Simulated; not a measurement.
**TiAl3 under a change: Al → Sc**

The reference is TiAl$_{3}$ (space group I4/mmm, No. 139; a = 3.8162 Å, c = 8.5513 Å).

Perturbation: Sc takes the place of Al on all its sites, then cell and atoms are relaxed.

The values are results of PBEsol, no SOC, not measurements. Γ-centred 15×15×15 mesh, Fermi–Dirac width 0.05 eV, for the changed cell.

* **Lattice parameter a**: 4.420 Å (base 3.816 Å)
* **c/a ratio**: 1.989 (base 2.241)
* **Space group**: I4/mmm (No. 139) (base I4/mmm (No. 139))
* **Shortest interatomic distance**: 3.116 Å (base 2.698 Å)
* **Band gap**: zero (base zero)

Final structure:

```yaml
crystal:
  lattice:
    - [-2.20976, 2.20976, 4.39479]
    - [2.20976, -2.20976, 4.39479]
    - [2.20976, 2.20976, -4.39479]
  atoms:
    - { symbol: Sc, position: [0.50000, 0.50000, 0.00000] }
    - { symbol: Sc, position: [0.75000, 0.25000, 0.50000] }
    - { symbol: Sc, position: [0.25000, 0.75000, 0.50000] }
    - { symbol: Ti, position: [0.00000, 0.00000, 0.00000] }
```

No phonon test of stability was made. As relaxed here, Sc3Ti is a hypothetical phase, not in the database extracts checked. All final runs are without spin polarisation. An odd electron count without spin: Sc3Ti and TiAl3. Sc3Ti has a high density of states at the Fermi level and may be magnetic at this level.
